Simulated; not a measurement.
**Defect calculation: B vacancy + O on the N site + O on the N site + O on the N site in zinc-blende BN**

Calculation: PBE, PAW (plane waves to 420 eV). Cell: 64 sites, 2×2×2 repeats of a cell of 8 atoms; final energies on a 2×2×2 shifted mesh. Sites at the start: the B site; N 1.57 Å away; N 1.57 Å away; N 1.57 Å away. Finite-size correction: monopole term and site-potential alignment. Dielectric constants: PBE linear response of the host. Host gap at this level: 4.46 eV. A cell of this size leaves errors of a few tenths of an eV. Levels are measured in PBE's own, too narrow, gap. Spin–orbit coupling is left out. Each state is the lowest found from its start.

Formation energies E_f are given with the Fermi level at the valence-band maximum. Chemical conditions: B-rich (Δμ(B) = 0.00 eV, Δμ(N) = -2.35 eV, Δμ(O) = -3.95 eV, bounded by B2O3 (P3_121); only phases computed here count, gases as isolated molecules at 0 K); N-rich (Δμ(B) = -2.35 eV, Δμ(N) = 0.00 eV, Δμ(O) = -2.38 eV, bounded by B2O3 (P3_121); only phases computed here count, gases as isolated molecules at 0 K). Reference phases: B: alpha boron, N: N2 molecule in a box, O: O2 molecule in a box.

The name describes the start; the neighbours show where the atoms ended.

Charges with a result: +1, 0, −1. Others weren't obtained, and one of them could lie lower, also by skipping a charge.

```
charge         moment (μB)  largest move off a lattice site (Å)  neighbours of the last O atom of the defect at the end (Å)  image correction with alignment (eV)  E_f, B-rich (eV)  E_f, N-rich (eV)  above the lowest spin state (eV)
------  ------------------  -----------------------------------  ----------------------------------------------------------  ------------------------------------  ----------------  ----------------  --------------------------------
+1                     1.0                                 0.19                                      B 1.54, B 1.54, B 1.54                                 -0.02              1.66              1.66                              0.00
+1                     1.0                                 0.19                                      B 1.54, B 1.54, B 1.54                                 -0.02              1.66              1.66                              0.00
0       not spin-polarised                                 0.14                                      B 1.53, B 1.54, B 1.54                                  0.00              2.22              2.22                              0.00
0                      0.0                                 0.14                                      B 1.53, B 1.54, B 1.54                                  0.00              2.22              2.22                              0.00
−1*                    1.0                                 0.14                                      B 1.53, B 1.53, B 1.54                                     –                 –                 –                              0.00
−1*                    1.0                                 0.14                                      B 1.53, B 1.53, B 1.54                                     –                 –                 –                              0.00
```

* At this level the carrier isn't localised at the defect: at charge −1 electrons occupy the conduction band. Such a state is shallow or no state of the defect, and this cell gives it no level.

Starting moments that weren't kept: charge +1 began with 3 μB and ended with 1.0; charge 0 began with 2 μB and ended with 0.0; charge −1 began with 3 μB and ended with 1.0.

Transition levels above the valence-band maximum: ε(+1/0) = 0.56 eV. On the lower envelope of the bound states, inside the gap: (+1/0) at 0.56 eV.

Flagged in the runs: a doubtful potential alignment, a strain field that reaches the edge of the cell.

All states together cost around 30 core-minutes (rough).
